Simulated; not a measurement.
Cost and result by functional for the surface energy of the (110) surface of zinc-blende MgTe (a metastable polymorph) in its 1x1 cell (cut with top plane Mg + Te, bottom plane Mg + Te), outermost plane spacing 2.30 Å in the ideal cut, in the program (plane waves, PAW). Single points on the PBE structure, on one kind of machine; costs are rough ratios of the slab run's core time (references not counted) to the cheapest single point. r2SCAN's cost holds its higher cutoff (500 against 420 eV). Differences are taken against HSE06 for comparison alone: no measured value is at hand, so the table doesn't rank accuracy. HSE06 ran on a coarser k-mesh, which lowers its cost and carries part of its shift.

Slab: 12 atoms, Mg6Te6, 11.5 Å thick at the start; k 6x4x1, smearing 0.025 eV, dipole-corrected; all atoms relaxed; symmetry of the start imposed; no spin, no spin-orbit, no U. These notes are the PBE run's.

```json
[
 {"functional": "LDA", "relative cost": "1", "surface energy (J/m²)": "0.41", "less HSE06 (J/m²)": "0.07"},
 {"functional": "PBEsol", "relative cost": "1", "surface energy (J/m²)": "0.36", "less HSE06 (J/m²)": "0.01"},
 {"functional": "RPBE", "relative cost": "1", "surface energy (J/m²)": "0.25", "less HSE06 (J/m²)": "-0.09"},
 {"functional": "r2SCAN", "relative cost": "2", "surface energy (J/m²)": "0.38", "less HSE06 (J/m²)": "0.04"},
 {"functional": "HSE06", "relative cost": "10", "surface energy (J/m²)": "0.34", "less HSE06 (J/m²)": "0.00"},
 {"functional": "PBE (the relaxed run's value)", "relative cost": "–", "surface energy (J/m²)": "0.31", "less HSE06 (J/m²)": "-0.03"}
]
```

The values span 0.16 J/m², while the single points' costs differ by a factor of roughly 10. Differences are of unrounded values.

The program is a quantum-chemistry and plane-wave code.
